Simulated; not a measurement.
Start of a relaxation of (PbZrO3)7/(LaScO3)3 cubic perovskite (001) superlattice on LaScO3 (PbZrO3 and LaScO3 held in this type, which need not be the stable form; untilted, as the cell's symmetry holds it, where a distortion can lie lower):

```xyz
50
Lattice="4.0707 0.0000 0.0000 0.0000 4.0707 0.0000 0.0000 0.0000 42.1322" Properties=species:S:1:pos:R:3 pbc="T T T"
Pb     0.0000     0.0000     0.0000
O      2.0354     2.0354     0.0000
Zr     2.0354     2.0354     2.1371
O      2.0354     0.0000     2.1371
O      0.0000     2.0354     2.1371
Pb     0.0000     0.0000     4.2743
O      2.0354     2.0354     4.2743
Zr     2.0354     2.0354     6.4114
O      2.0354     0.0000     6.4114
O      0.0000     2.0354     6.4114
Pb     0.0000     0.0000     8.5486
O      2.0354     2.0354     8.5486
Zr     2.0354     2.0354    10.6857
O      2.0354     0.0000    10.6857
O      0.0000     2.0354    10.6857
Pb     0.0000     0.0000    12.8228
O      2.0354     2.0354    12.8228
Zr     2.0354     2.0354    14.9600
O      2.0354     0.0000    14.9600
O      0.0000     2.0354    14.9600
Pb     0.0000     0.0000    17.0971
O      2.0354     2.0354    17.0971
Zr     2.0354     2.0354    19.2342
O      2.0354     0.0000    19.2342
O      0.0000     2.0354    19.2342
Pb     0.0000     0.0000    21.3714
O      2.0354     2.0354    21.3714
Zr     2.0354     2.0354    23.5085
O      2.0354     0.0000    23.5085
O      0.0000     2.0354    23.5085
Pb     0.0000     0.0000    25.6457
O      2.0354     2.0354    25.6457
Zr     2.0354     2.0354    27.7828
O      2.0354     0.0000    27.7828
O      0.0000     2.0354    27.7828
La     0.0000     0.0000    29.8691
O      2.0354     2.0354    29.8691
Sc     2.0354     2.0354    31.9044
O      2.0354     0.0000    31.9044
O      0.0000     2.0354    31.9044
La     0.0000     0.0000    33.9398
O      2.0354     2.0354    33.9398
Sc     2.0354     2.0354    35.9752
O      2.0354     0.0000    35.9752
O      0.0000     2.0354    35.9752
La     0.0000     0.0000    38.0105
O      2.0354     2.0354    38.0105
Sc     2.0354     2.0354    40.0459
O      2.0354     0.0000    40.0459
O      0.0000     2.0354    40.0459
```

Computed with PBE (plane waves to 420 eV, PAW). No spin–orbit coupling. Its k-point mesh 9×9×1, Fermi–Dirac width 0.05 eV.

Held fixed: cell quantities a, b, angles; free forces relaxed under 0.02 eV/Å.

Task: What does it relax into, and how much energy is released?

Result: The energy falls by 4.055 eV, and the end has space group P4mm, which the start had and the run cannot lower.

```xyz
50
Lattice="4.0707 0.0000 0.0000 0.0000 4.0707 0.0000 0.0000 0.0000 44.3178" Properties=species:S:1:pos:R:3 pbc="T T T"
Pb     0.0000     0.0000    -0.7635
O      2.0354     2.0354    -0.0754
Zr     2.0354     2.0354     1.8655
O      2.0354     0.0000     2.3494
O      0.0000     2.0354     2.3494
Pb     0.0000     0.0000     3.8530
O      2.0354     2.0354     4.4841
Zr     2.0354     2.0354     6.4199
O      2.0354     0.0000     6.9043
O      0.0000     2.0354     6.9043
Pb     0.0000     0.0000     8.4115
O      2.0354     2.0354     9.0468
Zr     2.0354     2.0354    10.9825
O      2.0354     0.0000    11.4668
O      0.0000     2.0354    11.4668
Pb     0.0000     0.0000    12.9739
O      2.0354     2.0354    13.6087
Zr     2.0354     2.0354    15.5445
O      2.0354     0.0000    16.0288
O      0.0000     2.0354    16.0288
Pb     0.0000     0.0000    17.5360
O      2.0354     2.0354    18.1710
Zr     2.0354     2.0354    20.1068
O      2.0354     0.0000    20.5914
O      0.0000     2.0354    20.5914
Pb     0.0000     0.0000    22.0986
O      2.0354     2.0354    22.7337
Zr     2.0354     2.0354    24.6704
O      2.0354     0.0000    25.1517
O      0.0000     2.0354    25.1517
Pb     0.0000     0.0000    26.6533
O      2.0354     2.0354    27.2995
Zr     2.0354     2.0354    29.2574
O      2.0354     0.0000    29.7693
O      0.0000     2.0354    29.7693
La     0.0000     0.0000    31.3411
O      2.0354     2.0354    31.5812
Sc     2.0354     2.0354    33.6149
O      2.0354     0.0000    33.8255
O      0.0000     2.0354    33.8255
La     0.0000     0.0000    35.4370
O      2.0354     2.0354    35.7468
Sc     2.0354     2.0354    37.7891
O      2.0354     0.0000    37.9949
O      0.0000     2.0354    37.9949
La     0.0000     0.0000    39.6039
O      2.0354     2.0354    39.9104
Sc     2.0354     2.0354    41.9216
O      2.0354     0.0000    42.0378
O      0.0000     2.0354    42.0378
```
